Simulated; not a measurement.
Where the default PAW files enter, the runs use the earlier of the program's two default sets.

By PBEsol, the system below comes out a metal.

Number of open channels of spin up (imposed ferromagnetic order) at the Fermi level over the two-dimensional zone of Co in the double-hcp structure (ABAC stacking, not the hcp ground state; P6_3/mmc, 4 atoms a cell, 10.7 Å³ an atom, -6 GPa at this level), current along the normal of (110), in fractions of the in-plane reciprocal vectors; no spin-orbit coupling.

Calculation: PBEsol (plane waves, PAW).

```
|0000055900000009550000|
|0000555050000050555000|
|0005555000000000555500|
|0555555000000000555555|
|9955550000000000055559|
|9999500000000000005999|
|9955550000000000055559|
|0555555000000000555555|
|0005555000000000555500|
|0000555050000050555000|
|0000055900000009550000|
|0000009900000009900000|
```
Scale: ten equal steps from 4 (start of '0') to 6 (end of '9'), in the order '0123456789'; x runs from -0.500 to 0.455, y from -0.500 (bottom) to 0.417 (top).

Problem. The cell's area is 34.61 Å². Estimate the mean number of channels and the conductance per area of one spin.

Solution. Mean 4.47 channels, 0 % of the zone closed; G/A = 3.874 × 10⁻⁵ S × 4.47 / 34.61 Å² = 0.50 × 10¹⁵ S/m².
